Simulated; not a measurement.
Take WO$_{3}$ (space group Cmcm, No. 63; a = 5.454 Å, b = 5.474 Å, c = 7.460 Å; a cell from a computed database, its experimental status unchecked) as the base.

Method: PBEsol, no spin-orbit coupling.

For the base:

* **Gap character**: indirect, Y → Γ

It is then changed as follows: hole doping at 5.0×10^21 cm⁻³ (0.557 per primitive cell of 8 atoms), with a uniform compensating background at fixed cell and a 300 K Fermi–Dirac width.

Problem. Predict the new largest internal atomic displacement.

Solution. The largest internal atomic displacement comes out as 0.017 Å.

Problem. What happens to the character of the gap between the valence and conduction bands, the holes leaving the valence band partly empty?

Solution. The gap character remains indirect, Y → Γ.

Carriers are added with a uniform compensating background; total energy and stress of such cells depend on the potential's zero and are not compared; many-body gap narrowing is missing at this level. Spin-orbit coupling, missing from the scalar runs, can matter with W. Stability against distortions was not tested.
